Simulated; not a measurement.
Start from TiAl (space group P4/mmm, No. 123; a = 2.824 Å, c = 4.071 Å).

(Cell as relaxed with PBE.)

Levels (PAW, earlier PAW set): PBE (420 eV, no SOC); r2SCAN (500 eV, no spin-orbit coupling).

Each level relaxes its own structure.

| base | PBE | r2SCAN |
|---|---|---|
| volume per atom | 16.23 Å³ | 16.06 Å³ |
| lattice parameter a | 2.824 Å | 2.813 Å |
| band gap | zero | zero |

Modification: a hydrostatic pressure of 0.9 GPa.

| quantity | PBE | r2SCAN |
|---|---|---|
| shortest interatomic distance | 2.817 Å | … |
| c/a ratio | 1.441 | … |

**Question.** Predict the r2SCAN column.

**Answer.** 
- shortest interatomic distance, r2SCAN: 2.806 Å
- c/a ratio, r2SCAN: 1.443

PBE's shortest interatomic distance lies 0.011 Å above r2SCAN's (0.4 %). Neither level is exact; r2SCAN is the comparison here, not a measurement.

Load acts through the strain it causes; cell and atoms are relaxed under it. Whether these cells are dynamically stable was not tested. All final runs are without spin polarisation.
